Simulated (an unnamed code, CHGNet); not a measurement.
For AgSbTe₂ (R-3m, No. 166; start mp-12360), the machine-learned potential CHGNet-r²SCAN (trained on r²SCAN data) gives:

```
Property               Result
-------------------  --------
lattice parameter a   4.273 Å
lattice parameter c  21.597 Å
```

Q: What does PBEsol (unnamed code, plane waves, PAW) give for the same quantities?

A: 
- lattice constant a: 4.278 Å (grows by 0.1 %)
- lattice parameter c: 20.392 Å (drops by 5.6 %)

Changes are worked out from the printed values.

Unless a cell is named, each level is at its own relaxed cell (CHGNet-r²SCAN 28.45, PBEsol 26.94 Å³/atom).

Caveats: the relaxation could not lower the start's symmetry, so the cell can be a saddle point above a distorted one (CHGNet-r²SCAN, PBEsol). The unnamed code's density-functional and Hartree–Fock values are scalar-relativistic unless marked +SOC, with PAW data made under PBE.

A start named mp-… is a Materials Project structure, which can be a computed phase never made.
